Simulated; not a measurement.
wurtzite CdSe, (0001) cell, strained to CdS (held in plane at the lattice of CdS): strain -4.26 and -4.26 % in plane, +3.60 % along the normal after relaxing.

```
CELL_PARAMETERS angstrom
      4.19629     0.00000     0.00000
     -2.09815     3.63410     0.00000
      0.00000     0.00000     7.41274
ATOMIC_POSITIONS crystal
  Cd 0.33333 0.66667 0.00843
  Se 0.33333 0.66667 0.36757
  Cd 0.66667 0.33333 0.50843
  Se 0.66667 0.33333 0.86757
```

Values marked by level come from PBE (plane waves to 420 eV, PAW); r2SCAN (plane waves to 500 eV, PAW); PBE with spin-orbit coupling (plane waves to 420 eV, PAW); HSE06 (plane waves to 420 eV, PAW); HSE06 with spin-orbit coupling (plane waves to 420 eV, PAW). Geometries and values that name no level are of the first. Values not marked SOC have no spin–orbit coupling; PBE gaps are too small against experiment. Its k-point mesh 9×9×4, Fermi–Dirac width 0.01 eV. HSE06 ran on meshes of its own (6×6×3); its edges and gaps are taken over the mesh and over extra points off it, mostly where PBE has its edges.

All levels ran on one geometry.

```json
[
 {"level": "PBE", "mesh": "9×9×4", "gap (eV)": "0.43", "valence edge over the mean potential (eV)": "0.85", "conduction edge (eV)": "1.28"},
 {"level": "r2SCAN", "mesh": "9×9×4", "gap (eV)": "0.90", "valence edge over the mean potential (eV)": "0.56", "conduction edge (eV)": "1.46"},
 {"level": "HSE06", "mesh": "6×6×3", "gap (eV)": "1.34", "valence edge over the mean potential (eV)": "0.28", "conduction edge (eV)": "1.62"},
 {"level": "PBE+SOC", "mesh": "9×9×4", "gap (eV)": "0.30", "valence edge over the mean potential (eV)": "0.98", "conduction edge (eV)": "1.28"},
 {"level": "HSE06+SOC", "mesh": "6×6×3", "gap (eV)": "1.20", "valence edge over the mean potential (eV)": "0.42", "conduction edge (eV)": "1.62"}
]
```
